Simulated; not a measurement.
The reference is BaSnO₃ in the cubic perovskite structure (space group Pm-3m, No. 221; a = 4.122 Å).

It is then changed as follows: the cell is scaled by 0.9853 in all directions, atoms relaxed at fixed cell.

Levels (PAW): PBEsol (420 eV, spin-orbit coupling left out); r2SCAN (500 eV, spin-orbit coupling left out); HSE06 (420 eV, no SOC).

At the geometry relaxed with PBEsol, these levels gave the following band gaps, in shuffled order: (a) 1.42 eV, (b) 2.25 eV, (c) 3.23 eV.

Question: Match each gap to its level.

Answer: (a) PBEsol; (b) r2SCAN; (c) HSE06.

Single points use the geometry relaxed with PBEsol. HSE06 gaps are upper bounds (no full band path). The cells carry an imposed strain or load. Whether these cells are dynamically stable was not tested.
